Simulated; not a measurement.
## Band gap of GeS₂ (I-42d, No. 122; start mp-7582) at several levels of theory

No measured value is used here.

```
level (code)         value (eV)  cell (Å³/atom)
-------------------  ----------  --------------
LDA               2.08           22.01
PBE               2.53           25.52
PBEsol            2.37           23.48
PBE-D3(BJ)        2.26           23.03
PBE-D4            2.23           22.89
```

Computed values are for a static lattice. Spin–orbit coupling is included only where a level's name says +SOC; with heavier elements it mostly lowers gaps and can invert bands.  LDA, PBE, PBEsol, PBE-D3(BJ), PBE-D4: the gap is read on the k mesh or supercell of the run alone and can be too large. LDA, PBE, PBEsol, PBE-D3(BJ), PBE-D4: the relaxation could not lower the start's symmetry, so the cell can be a saddle point above a distorted one. Each level is taken at its own relaxed cell. The program's density-functional and Hartree–Fock values are scalar-relativistic unless marked +SOC, with PAW data made under PBE.

A start named mp-… is a Materials Project structure, which can be a computed phase never made.

The program is a code for electronic structure.
